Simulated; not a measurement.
**How far PBE and PBEsol part for hypothetical I4_132 B, pressure −2 GPa**

Consider B (space group I4_132, No. 214; a = 4.6529 Å; a hypothetical phase, not in the database extracts checked).

(Cell as relaxed with PBE.)

Levels (PAW): PBE (420 eV, no spin-orbit coupling); PBEsol (420 eV, no SOC).

Each level relaxes its own structure.

```tsv
base	PBE	PBEsol
volume per atom	12.59 Å³	12.43 Å³
lattice parameter a	4.653 Å	4.633 Å
band gap	1.48 eV	1.41 eV
```

The change: a negative pressure, −2 GPa.

```json
[
 {"quantity": "shift of the gap caused by the change", "PBE": "0.00 eV", "PBEsol": "0.00 eV"},
 {"quantity": "smallest direct gap", "PBE": "2.67 eV", "PBEsol": "2.62 eV"},
 {"quantity": "gap character", "PBE": "indirect, P–H (20 % along) → Γ–P (20 % along)", "PBEsol": "indirect, P–H (20 % along) → Γ–P (20 % along)"},
 {"quantity": "lattice parameter a", "PBE": "4.683 Å", "PBEsol": "4.662 Å"}
]
```

PBE's smallest direct gap lies 0.055 eV above PBEsol's; they agree on the gap character; PBE's lattice parameter a lies 0.021 Å above PBEsol's (0.4 %); the two agree on the shift of the gap caused by the change. Neither level is exact; PBEsol is the comparison here, not a measurement.

Load acts through the strain it causes; cell and atoms are relaxed under it. No phonon test of stability was made.
